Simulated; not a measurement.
The parent structure is a 12-atom supercell of TiB$_{2}$ (space group P6/mmm, No. 191; a = 3.017 Å, c = 3.185 Å) at its relaxed geometry.

All numbers come from PBEsol (PAW; 420 eV plane waves; no SOC), earlier PAW set.

Before the change:

| Property | Value |
|---|---|
| Pressure | 0.0 GPa |
| Mean distance from the defect site to its nearest host atoms | 236 pm |

One thing is altered: one Ti atom is removed, atoms relaxed at fixed cell, starting from a slightly rattled geometry.

Predict the new largest displacement of a host atom from its site in the perfect cell.

The largest displacement of a host atom from its site in the perfect cell comes out as 0.01 Å.

What happens to the pressure?

The pressure goes from zero to -3.4 GPa.

What happens to the mean distance from the defect site to its nearest host atoms?

The mean distance from the defect site to its nearest host atoms is nearly the same (236 pm against 235 pm).

The cell is small, so the values are those of an ordered compound at a high defect concentration; dilute-limit values will differ. A case with no gap was solved on a k-mesh chosen for an insulator, which is coarse for it. All final runs are without spin polarisation. The defect cell is not spin-polarised.
